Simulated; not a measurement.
Consider a (110) superlattice of 7 layers of Si and 7 of Ge (both in the zinc blende type), in-plane lattice that of Si; the cell holds Si14Ge14.

Values marked by level come from PBE (plane waves to 420 eV, PAW); r2SCAN (plane waves to 500 eV, PAW); HSE06 (plane waves to 420 eV, PAW); HSE06 with spin-orbit coupling (plane waves to 420 eV, PAW). Geometries and values that name no level are of the first. Values not marked SOC have no spin–orbit coupling; PBE gaps are too small against experiment. Its k-point mesh 8×6×1, Fermi–Dirac width 0.01 eV. HSE06 ran on meshes of its own (4×3×1); its edges and gaps are taken over the mesh and over extra points off it, mostly where PBE has its edges.

Predict its period and gap.


| Property | Value |
|---|---|
| period | 28.17 Å |
| in-plane lattice vector | 3.869 Å |
| strain of bulk Ge held on this lattice, in plane and along the normal | -5.03 and -5.10 %, then +3.07 % |
| PBE gap of the superlattice over the mesh and listed points off it | closed, bands overlapping by 0.2 eV |
| HSE06 gap of the superlattice over the mesh and listed points off it | 0.26 eV |
| r2SCAN gap of the superlattice over the mesh and listed points off it | closed, bands already overlapping slightly on the mesh |
| HSE06+SOC gap of the superlattice over the mesh and listed points off it | 0.24 eV |
